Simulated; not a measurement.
BaF2 with two functionals, biaxial strain −1.16 %, plane normal [001], relaxed out of plane

Consider BaF2 in the fluorite structure (space group Fm-3m, No. 225; a = 6.246 Å). Axes: x, y, z lie along the cube axes.

(Cell as relaxed with PBE.)

Levels (PAW): PBE (420 eV, without spin-orbit coupling); PBEsol (420 eV, without spin-orbit coupling).

Each level relaxes its own structure.

```
base                         PBE       PBEsol
-------------------  -----------  -----------
volume per atom         20.31 Å³     19.27 Å³
lattice parameter a  11.804 bohr  11.598 bohr
band gap                 6.73 eV      6.83 eV
```

It is then changed as follows: biaxial strain −1.16 %, plane normal [001], relaxed out of plane (Cartesian); in-plane vectors clamped, the third vector and the atoms free.

| quantity | PBE | PBEsol |
|---|---|---|
| valley order (the lowest conduction-band minima on the path, energy above the VBM, named in the base's zone) | Γ 6.77 eV; X along [001] 7.26 eV; X along [100] 7.28 eV | Γ 6.86 eV; X along [001] 7.28 eV; X along [100] 7.30 eV |
| shift of the gap caused by the change | +0.04 eV | +0.04 eV |
| ratio −ε⊥/ε∥ | 0.86 | 0.94 |
| electron mass | 0.49 mₑ (at Γ) | 0.48 mₑ (at Γ) |

Both order the valleys alike; PBE's ratio −ε⊥/ε∥ lies 0.08 below PBEsol's; the two agree on the shift of the gap caused by the change. Neither level is exact; PBEsol is the comparison here, not a measurement.

Masses are band curvatures over ±0.01 Å⁻¹ around the edge. Whether these cells are dynamically stable was not tested.
